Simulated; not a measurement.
**SnO with two functionals**

Start from SnO in the litharge type structure (space group P4/nmm, No. 129; a = 3.837 Å, c = 4.759 Å; layered, stacked along the Cartesian z axis).

(Cell as relaxed with PBE-D3(BJ).)

Levels (PAW): PBE-D3(BJ) (420 eV, scalar-relativistic without spin-orbit coupling); r2SCAN+rVV10 (500 eV, no spin-orbit coupling).

Each level relaxes its own structure.

```
quantity             PBE-D3(BJ)  r2SCAN+rVV10
-------------------  ----------  ------------
volume per atom        17.52 Å³    (withheld)
lattice parameter a    383.7 pm    (withheld)
lattice parameter c    475.9 pm    (withheld)
band gap                   zero    (withheld)
```

Task: Predict the r2SCAN+rVV10 column.

Result: 
- volume per atom, r2SCAN+rVV10: 17.14 Å³
- lattice parameter a, r2SCAN+rVV10: 379.3 pm
- lattice parameter c, r2SCAN+rVV10: 476.4 pm
- band gap, r2SCAN+rVV10: about 0.01 eV, practically zero (9 × 9 × 7 k-mesh)

PBE-D3(BJ)'s volume per atom lies 0.38 Å³ above r2SCAN+rVV10's (2.2 %); PBE-D3(BJ)'s lattice parameter a lies 4.4 pm above r2SCAN+rVV10's (1.2 %); PBE-D3(BJ)'s lattice parameter c lies 0.57 pm below r2SCAN+rVV10's (0.1 %); both put SnO at the edge between a semimetal and a semiconductor, with a gap of zero or nearly so. Neither level is exact; r2SCAN+rVV10 is the comparison here, not a measurement.

Whether these cells are dynamically stable was not tested. The final runs are not spin-polarised. A zero or small gap of SnO can be the functional's error rather than a property of the material.
